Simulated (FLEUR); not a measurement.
Input and output of a self-consistent single point for CaSe (Fm-3m, 2 atoms in the cell) (FLEUR).

Method: PBE, all-electron FLAPW (FLEUR), scalar-relativistic valence.

```
CaSe
1.0
    0.00000     3.04004     3.04004
    3.04004     0.00000     3.04004
    3.04004     3.04004     0.00000
Ca Se
1 1
Direct
  0.00000   0.00000   0.00000
  0.50000   0.50000   0.50000
```

Reference input (self-consistent single point, DFT, PBE, all-electron FLAPW (FLEUR), scalar-relativistic valence): Kmax = 4 1/bohr; GmaxXC = 20 1/bohr; xcFunctional = pbe; jspins = 1; l_soc = F; mode = hist; fermiSmearingEnergy = 0.0001 Htr; mesh (inpgen div1-3) = 6 6 6; inpgen gamma flag = true; Gmax = 20 1/bohr; numbands = 0; maxIterBroyd = 99. This run's input differs from it in these lines:

```diff
@@ -14,3 +14,3 @@
 &comp jspins=1 /
-&kpt div1=6 div2=6 div3=6 gamma=t /
+&kpt div1=4 div2=4 div3=4 gamma=t /
 &end /
```

The program printed (abridged):

```
 Iteration:     1   Distance:       4.37725237 me/bohr^3
 Iteration:     2   Distance:       3.98274843 me/bohr^3
 Iteration:     3   Distance:       2.07208409 me/bohr^3
 Iteration:     4   Distance:       0.86257953 me/bohr^3
 Iteration:     5   Distance:       0.74563320 me/bohr^3
   [... 6 lines left out ...]
 Iteration:    12   Distance:       0.00096342 me/bohr^3
 Iteration:    13   Distance:       0.00008781 me/bohr^3
 Iteration:    14   Distance:       0.00004569 me/bohr^3
 Iteration:    15   Distance:       0.00000794 me/bohr^3
 Run finished successfully
 Stop message:
   Structural relaxation: Done

[file out, last iteration]
             iter=     16
[...]
          total density-effective poten   -4.9762935517E+03
          total charge density-energy d   -1.2427054084E+02
 Updated energy parameters for spin:           1
[...]
 fermi energy and band-weighting factors:

[...]
FERMIE:
          first approx. to ef    (T=0)  :   0.151849 htr   (energy of the highest occ. eigenvalue)
          number of occ. states  (T=0)  :        104
          first approx. to seigv (T=0)  : -21.551828 htr
          sum of weights of occ. states :  13.000000
          sum of semicore charge        :   0.000000 e
FERHIS:  Fermi-Energy by histogram:
          bandgap                     :   0.080732 htr
   [... lines left out ...]
          charge neutrality (T=0)     :   0.000000    (zero if the highest occ. eigenvalue is "entirely" occupied)
 Direct bandgap for spin            1 :   0.10732615187182312       Htr
 ---->    free energy=                     -3110.7842251631 htr
   [... lines left out ...]
      extrapolation for T->0
 ---->    total electron energy=           -3110.7842251631 htr
 ***** TOTAL FORCES ON ATOMS *****
 TOTAL FORCE FOR ATOM TYPE=  1  X=  0.000   Y=  0.000   Z=  0.000
                       FX_TOT= 0.000000 FY_TOT= 0.000000 FZ_TOT= 0.000000
 TOTAL FORCE FOR ATOM TYPE=  2  X=  5.745   Y=  5.745   Z=  5.745
                       FX_TOT= 0.000000 FY_TOT= 0.000000 FZ_TOT= 0.000000
 Structural relaxation: Done
```

The run converged in 15 iterations. FLEUR gives forces in its relaxation mode, with a further iteration, so its stop message speaks of a relaxation. Against the reference run the free energy rises by 6.3 meV/atom and the gap on the mesh moves little (2.205 to 2.197 eV).

The starting cell comes from a database of computed structures (which also holds hypothetical and non-ambient phases and stackings), without a prior relaxation at this level. Its lattice was rescaled by a random factor within 2.5 % of one. Values depend on the basis (sphere radii, cutoffs, local orbitals), which need not be converged.

Cost on one core of a shared machine: roughly 30 s.
